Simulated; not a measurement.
F on the 1x1 (0001) surface of hexagonal WC (cut with top plane W), one in a 2x1 cell, energies for each (14.8 Å²). Energies are against ½ F2(g), without zero-point or thermal terms; each row is named by its start.

Calculation: PBE (plane waves to 420 eV, PAW).

Question: Which site binds most strongly?
(A) top W
(B) over C at depth 1.4 Å
(C) hollow W-W-W

Answer: B, over C at depth 1.4 Å. Adsorption energies: over C at depth 1.4 Å -3.66 eV; hollow W-W-W -3.47 eV; top W -3.40 eV.
